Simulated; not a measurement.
Consider SiS2 (space group Ibam, No. 72; a = 5.8031 Å, b = 9.8918 Å, c = 5.5455 Å; made of chains).

Calculations: r2SCAN (PAW, without spin-orbit coupling).

For the base:

```
Item                            Value
----------------------------  -------
Gap between the host's bands  3.31 eV
```

The change: 0.318 electrons added to each primitive cell (6 atoms, half the conventional cell given above), a density of 2.0×10^21 cm⁻³, with a uniform compensating background and a 300 K Fermi–Dirac width. The cell is held fixed and the atoms are relaxed, without spin polarisation.

What happens to the gap between the host's bands and Fermi level from band edge?

The gap between the host's bands falls by 0.064 eV, from 3.31 eV to 3.24 eV; the Fermi level relative to the doped band's edge (positive inside the band; to 0.05 eV) is +0.35 eV.

Carriers are added with a uniform compensating background; total energy and stress of such cells depend on the potential's zero and are not compared; many-body gap narrowing is missing at this level. Whether these cells are dynamically stable was not tested. No dispersion term is included, though the crystal is made of layers, chains or molecules, so its spacings can come out too wide.
